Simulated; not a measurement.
Effect of biaxial strain +0.76 %, plane normal [001], relaxed out of plane on KNbO3

Consider KNbO3 (space group P4mm, No. 99; a = 3.993 Å, c = 4.223 Å). Axes: x, y, z lie along a, b, c of the conventional cell.

Now apply this change: tensile biaxial strain of 0.76 % in the plane normal to [001], as in epitaxy on a mismatched substrate; the out-of-plane cell vector and the atoms relax.

Calculations: PBE, PAW, 420 eV (no SOC). Γ-centred 8×8×8 mesh, Fermi–Dirac width 0.05 eV.

| quantity | base | changed | shift |
|---|---|---|---|
| volume per atom | 13.46 Å³ | 13.50 Å³ | +0.033 Å³ |
| space group | P4mm (No. 99) | P4mm (No. 99) | – |
| shortest interatomic distance | 1.834 Å | 1.842 Å | +0.008 Å |
| energy relative to the base (free energy F) | 0 meV/atom | +1.4 meV/atom | +1.4 meV/atom |
| pressure (mean of the normal stresses, compression positive) | 0.00 GPa | -1.49 GPa | -1.49 GPa |
| band gap (an upper bound: an edge found on the path is not a true extremum; the base alone) | 1.60 eV | 1.56 eV | -0.04 eV |
| out-of-plane strain | – | -1.26 % | – |
| mean in-plane stress (compression positive) | – | -2.2 GPa | – |

Final structure (turned so that z lies along the plane normal):

```xyz
5
Lattice="4.0230 0.0000 0.0000 0.0000 4.0230 0.0000 0.0000 0.0000 4.1693" Properties=species:S:1:pos:R:3 pbc="T T T"
Nb     2.0115     2.0115     1.8957
K      0.0000     0.0000     3.9090
O      2.0115     2.0115     3.7372
O      2.0115     0.0000     1.7040
O      0.0000     2.0115     1.7040
```

Cost of the whole job for the changed cell (relaxation, final SCF and bands): about 70 core-seconds (a rough figure).

Whether these cells are dynamically stable was not tested. This is not the structure that KNbO3 has at room temperature and ambient pressure.
